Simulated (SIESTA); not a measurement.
Band structure of MoS2 (P1, 6 atoms in the cell).

```
MoS2
1.0
    1.58000    -2.73664     0.00000
    1.58000     2.73664     0.00000
    0.00000     0.00000    12.30000
Mo S
2 4
Direct
  0.34278   0.69003   0.25370
  0.68232   0.34802   0.75017
  0.32003   0.66854   0.87488
  0.66878   0.31721   0.37656
  0.66217   0.33168   0.12156
  0.32392   0.64451   0.62313
```

Computed with GGA PBE, numerical atomic orbitals TZP, PseudoDojo PBE standard norm-conserving potentials (rewritten from UPF to PSML) (SIESTA).

Settings: XC.functional = GGA; XC.authors = PBE; potentials = PseudoDojo PBE standard; PAO.BasisSize = TZP; PAO.EnergyShift = 0.005 Ry; MeshCutoff = 350 Ry; kgrid.MonkhorstPack = 5 5 1; OccupationFunction = FD; ElectronicTemperature = 10 meV; MaxSCFIterations = 150; SCF.Mixer.Method = Pulay; SCF.Mixer.Weight = 0.2; SCF.Mixer.History = 8; SCF.DM.Tolerance = 1.0E-04.

The starting cell has typed, rounded lattice constants, without a prior relaxation at this level. Its atoms were displaced at random from the sites of space group no. 194. Values carry the incompleteness of an atom-centred basis.

Problem. Predict the gap along the standard path and the places of the band edges.

Solution. The gap along the path is 0.94 eV, from Γ to a point between K and Γ; the smallest direct gap on it is 1.63 eV.

Levels in eV from the top of the valence band on the path, bands 23 to 27:
```
point     23     24     25     26    27
-----  -----  -----  -----  -----  ----
Γ      -1.70  -1.33  -0.95   0.00  1.70
M      -1.80  -1.65  -1.41  -1.03  1.47
K      -2.73  -2.72  -0.78  -0.62  1.02
A      -1.84  -1.70  -0.34  -0.17  1.70
L      -1.76  -1.68  -1.38  -1.04  1.47
H      -2.92  -2.90  -0.72  -0.69  1.02
```

Higher empty bands are left out: an atom-centred basis made for the valence describes them poorly.
